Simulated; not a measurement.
Data:

Host crystal: tetragonal ZrO2, with a band gap (PBE, scalar-relativistic without spin-orbit coupling).

End structure of H on the 1x1 (101) surface of tetragonal ZrO2 (a metastable polymorph) (cut with top plane O), one in a 2x1 cell, started at the site 'top Zr':

```yaml
crystal:
  lattice:
    - [7.24210, 0.00000, 0.00000]
    - [0.00000, 6.40475, 0.00000]
    - [0.00000, 0.00000, 27.00000]
  atoms:
    - { symbol: O, position: [0.25000, 0.49467, 0.35904] }
    - { symbol: O, position: [0.75000, 0.49467, 0.35904] }
    - { symbol: O, position: [0.00000, 0.06303, 0.36570] }
    - { symbol: O, position: [0.50000, 0.06303, 0.36570] }
    - { symbol: Zr, position: [0.00000, 0.67594, 0.39502] }
    - { symbol: Zr, position: [0.50000, 0.67594, 0.39502] }
    - { symbol: Zr, position: [0.25000, 0.20095, 0.38846] }
    - { symbol: Zr, position: [0.75000, 0.20095, 0.38846] }
    - { symbol: O, position: [0.25000, 0.82368, 0.41356] }
    - { symbol: O, position: [0.75000, 0.82368, 0.41356] }
    - { symbol: O, position: [0.00000, 0.38992, 0.42596] }
    - { symbol: O, position: [0.50000, 0.38992, 0.42596] }
    - { symbol: O, position: [0.25000, 0.16448, 0.46710] }
    - { symbol: O, position: [0.75000, 0.16448, 0.46710] }
    - { symbol: O, position: [0.00000, 0.72735, 0.47622] }
    - { symbol: O, position: [0.50000, 0.72735, 0.47622] }
    - { symbol: Zr, position: [0.00000, 0.35116, 0.50302] }
    - { symbol: Zr, position: [0.50000, 0.35057, 0.50260] }
    - { symbol: Zr, position: [0.24921, 0.86984, 0.49724] }
    - { symbol: Zr, position: [0.75079, 0.86984, 0.49724] }
    - { symbol: O, position: [0.25023, 0.49436, 0.52360] }
    - { symbol: O, position: [0.74977, 0.49436, 0.52360] }
    - { symbol: O, position: [0.00000, 0.05901, 0.53280] }
    - { symbol: O, position: [0.50000, 0.05475, 0.53289] }
    - { symbol: O, position: [0.24578, 0.83098, 0.57467] }
    - { symbol: O, position: [0.75422, 0.83098, 0.57467] }
    - { symbol: O, position: [0.00000, 0.40101, 0.58672] }
    - { symbol: O, position: [0.50000, 0.39753, 0.58510] }
    - { symbol: Zr, position: [0.00000, 0.02295, 0.61294] }
    - { symbol: Zr, position: [0.50000, 0.01918, 0.61091] }
    - { symbol: Zr, position: [0.25294, 0.54127, 0.60475] }
    - { symbol: Zr, position: [0.74706, 0.54127, 0.60475] }
    - { symbol: O, position: [0.25363, 0.16545, 0.63267] }
    - { symbol: O, position: [0.74637, 0.16545, 0.63267] }
    - { symbol: O, position: [0.00000, 0.72335, 0.64259] }
    - { symbol: O, position: [0.50000, 0.72386, 0.64025] }
    - { symbol: H, position: [0.00000, 0.93020, 0.68994] }
```

Model: 37-atom slab, 7.6 Å thick at the start under the adsorbate (thin: gaps and levels are the slab's own), 3x3x1 mesh, Fermi-Dirac 0.01 eV, dipole correction, single point; on the structure that PBE left under its start's symmetry; spin-polarised, ending with about 1.0 μB a cell; orders that need a larger cell were not tried, no spin-orbit, no U, no dispersion correction. The program's check for a lower electronic state was not made. It is one chosen start, not shown to be the lowest state of the adsorbate.

A negative adsorption energy means that the adsorbate is more stable on the surface than in its reference.

### Question
What adsorption energy against ½ H2(g) at the same level does r2SCAN, at the PBE geometry and the start's symmetry give?

### Answer
2.15 eV

### Question
What change of the step from the bottom to the top vacuum level, against the clean slab does r2SCAN, at the PBE geometry and the start's symmetry give?

### Answer
0.11 eV
